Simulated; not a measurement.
We consider antifluorite Li2S, described by PBE0 (plane waves, PAW).

Numerical settings: plane-wave cutoff 520 eV, 8×8×8 k mesh, scalar-relativistic PAW data made under PBE.

Computed at the level's own relaxed cell.

Task: Estimate the Voigt–Reuss–Hill bulk modulus, Voigt–Reuss–Hill shear modulus (Hill average), elastic constant C11, elastic constant C12 and elastic constant C44 that the calculation returns.

Result: 
- Voigt–Reuss–Hill bulk modulus = 43.2 GPa
- Voigt–Reuss–Hill shear modulus (Hill average) = 35.1 GPa
- elastic constant C11 = 89.0 GPa
- elastic constant C12 = 20.3 GPa
- elastic constant C44 = 35.6 GPa

Elastic constants are with the ions relaxed.

Cost on a shared machine: around 50 core-minutes (rough).
